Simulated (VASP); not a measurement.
**Ag2O: energy against strain**

Ag2O (cuprite, Pn-3m, 18.560 Å³/atom and stress up to 0.11 GPa in the relaxed cell, cube axes along x, y and z) under an equal strain ε along x and y, with z held. PBE in VASP (plane waves, PAW), 600 eV, 8×8×8 Γ-centred mesh, Methfessel-Paxton smearing 0.10 eV; ions are relaxed, or left where forces stay under 0.02 eV/Å, within the symmetry of each cell. Against the start cell, which lies near the measured one, the relaxed cell differs by 5.2 % in volume; the values below rest on it.

Here s stands for strain and y for E less E0.

| strain (%) | E less E0 (meV/atom) |
|---|---|
| -3.00 | ? |
| -1.50 | 4.06 |
| -1.00 | 1.83 |
| -0.50 | 0.49 |
| 0.00 | 0.00 |
| 0.50 | 0.34 |
| 1.00 | 1.46 |
| 1.50 | 3.33 |

**Question.** Fit y against s with a parabola, and predict the withheld value at s = -3.00.

**Answer.** Least squares gives y = 0.003 - 0.2200·s + 1.6410·s². Residuals (row less fit): 0.035, -0.034, -0.033, -0.003, 0.037, 0.036, -0.035; standard error 0.043 (degrees of freedom: 4). Twice the quadratic coefficient over the volume, 2 × 1.6410 meV × 10⁴ × 0.1602 / 18.560 Å³, is the elastic constants 2(C11 + C12) = 283 ± 3 GPa (± standard error of the fit, which holds the terms cut off). At the withheld row, y = 0.003 - 0.2200 × (-3.0) + 1.6410 × (-3.0)² = 15.432 meV/atom. The calculation gives 16.47 meV/atom, 1.038 meV/atom above the prediction (6.3 % of the range of y in the table). The row lies outside the fitted rows, so this is an extrapolation. From the scatter of the fitted rows alone, a prediction at this place has a standard error of 0.164 meV/atom, so the miss is 6.3 times that.

A polynomial of degree 3 through the 12 other runs of the series gives 16.43 there, so most of the miss is curvature that the fit leaves out. This level leaves no gap over 0.05 eV at strain -3.00, -1.50, -1.00, -0.50, 0.00, 0.50, 1.00, 1.50 %. The primitive cell can neither tilt nor turn polar against its symmetry, as such crystals can under strain. Rows are the converged runs of the series near zero and its far end, less any whose ions stayed unrelaxed beside relaxed ones; series whose fitted rows scatter by over a few per cent of the range, as at a crossing or softening among them, aren't shown in this form. Most that stay on the fit to the last digits aren't either.
